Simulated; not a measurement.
zinc-blende AlP, cell Al32P32, at 600 K and a fixed volume of 20.89 Å³/atom (total pressure 1.1 GPa in the classical run, on this k-sampling). Level of theory: PBE (plane waves, PAW). k-points: Γ only. The nuclei were sampled twice by Langevin dynamics: as classical particles (2.4 ps), and as quantum particles by path-integral MD with a ring of 4 beads (2.8 ps). The classical run's thermal shifts were scaled from its mean of 608 K to the target. k_BT = 51.7 meV.

Problem. Are classical nuclei good enough here for the energy, the pressure and the atoms' spread?

Solution. The quantum kinetic energy is 1.05 times 3k_BT/2; the total energy differs by +7 ± 1 meV/atom and the pressure by +0.06 ± 0.03 GPa. U_iso of Al goes from 0.012 Å² to 0.012 Å²; U_iso of P goes from 0.011 Å² to 0.011 Å². Classical nuclei serve within about 10 %.
